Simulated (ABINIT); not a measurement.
ABINIT run on SnTe in a hypothetical zinc-blende structure (F-43m, 2 atoms in the cell; real SnTe is rock salt at room temperature): dielectric-response calculation.

Method: LDA (PW92), norm-conserving pseudopotentials (PseudoDojo nc-sr-04 LDA standard) (plane waves; ABINIT).

This input was run:

```
# SnTe, PseudoDojo nc-sr-04 LDA standard
pp_dirpath "./"
pseudos "Sn.upf, Te.upf"
acell 5.0813951946 5.0813951946 5.0813951946 Angstrom
rprim
        -0.0000000000    0.7071067812    0.7071067812
         0.7071067812    0.0000000000    0.7071067812
         0.7071067812    0.7071067812    0.0000000000
natom 2
ntypat 2
znucl 50 52
typat 1 2
xcart
         0.0000000000    0.0000000000    0.0000000000
        10.1849312271   10.1849312271   10.1849312271
ecut 82 Ry
occopt 1
nband 15
kptopt 1
ngkpt 5 5 5
nshiftk 1
shiftk 0 0 0
istwfk *1
nstep 60
tolvrs1 1.0e-16
ndtset 3
prtwf1 1
getwfk2 1
iscf2 -3
kptopt2 2
nqpt2 1
qpt2 0 0 0
rfelfd2 2
tolwfr2 1.0e-20
prtwf2 1
getddk3 2
rfelfd3 3
getwfk3 1
kptopt3 2
nqpt3 1
qpt3 0 0 0
tolvrs3 1.0e-09
chneut 0
```

Output, abridged:

```
--- !BeginCycle
solver: {iscf: 7, nstep: 60, nline: 4, wfoptalg: 0, }
tolerances: {tolvrs: 1.00E-16, }
...

     iter   Etot(hartree)      deltaE(h)  residm     vres2
 ETOT  1  -177.55762492203    -1.776E+02 9.513E-01 8.142E+03
 ETOT  2  -182.15453241313    -4.597E+00 3.217E-02 1.184E+04
 ETOT  3  -182.98979460451    -8.353E-01 2.228E-02 1.571E+03
 ETOT  4  -183.04873891064    -5.894E-02 1.141E-02 1.065E+03
 ETOT  5  -183.09585632207    -4.712E-02 6.034E-04 4.570E+02
   [... 15 lines left out ...]
 ETOT 21  -183.12932237376     8.157E-12 9.624E-16 1.035E-15
 ETOT 22  -183.12932237377    -5.485E-12 1.329E-17 3.749E-16
 ETOT 23  -183.12932237377     3.723E-12 2.444E-17 1.000E-16
 ETOT 24  -183.12932237377    -7.759E-12 3.274E-19 4.488E-17
 At SCF step   24       vres2   =  4.49E-17 < tolvrs=  1.00E-16 =>converged.

 Cartesian components of stress tensor (hartree/bohr^3)
  sigma(1 1)=  6.35927616E-05  sigma(3 2)=  0.00000000E+00
  sigma(2 2)=  6.35927616E-05  sigma(3 1)=  0.00000000E+00
  sigma(3 3)=  6.35927616E-05  sigma(2 1)=  0.00000000E+00

 ----iterations are completed or convergence reached----

 reduced coordinates (array xred) for    2 atoms
       0.000000000000      0.000000000000      0.000000000000
       0.750000000000      0.750000000000      0.750000000000
 cartesian forces (eV/Angstrom) at end:
    1     -0.00000000000000    -0.00000000000000    -0.00000000000000
    2     -0.00000000000000    -0.00000000000000    -0.00000000000000
 frms,max,avg= 0.0000000E+00 0.0000000E+00   0.000E+00  0.000E+00  0.000E+00 e/A
   [... lines left out ...]
 Fermi (or HOMO) energy (hartree) =   0.06490   Average Vxc (hartree)=  -0.30086
total_energy        : -1.83129322373774E+02
-Cartesian components of stress tensor (GPa)         [Pressure= -1.8710E+00 GPa]
 Unit cell volume ucvol=  6.2608100E+02 bohr^3
  WARNING : still subject to testing - especially symmetries.
 Unit cell volume ucvol=  6.2608100E+02 bohr^3
   [... lines left out ...]
   3    2   2    4        -0.0000000000         0.0000000000

   1    1   3    4        -0.0000000000         0.0000000000
   2    1   3    4         0.0000000000         0.0000000000
   3    1   3    4         2.1367636748         0.0000000000
   1    2   3    4         0.0000000000         0.0000000000
   2    2   3    4         0.0000000000         0.0000000000
   3    2   3    4        -2.1644398115         0.0000000000

 Calculation completed.
```

The run converged in 24 iterations. 

Summary of the result:
| Property | Result |
|---|---|
| Free energy E − TS | -4983.20 eV |
| Fermi level (on the code's own zero) | 1.77 eV |
| Pressure at this k-point mesh, not converged with it | -1.87 GPa |
| ε∞ at this k-point mesh, which may be far from converged in small-gap cells (xx, yy, zz) | 12.7, 12.7, 12.7 |
| Born charges at this mesh (mean of the diagonal, e) | Sn 2.14, Te -2.16 |

The starting cell comes from a database of computed structures (which also holds hypothetical and non-ambient phases and stackings), without a prior relaxation at this level. Its lattice was rescaled by up to half a per cent.

Cost on one core of a shared machine: roughly 30 min.
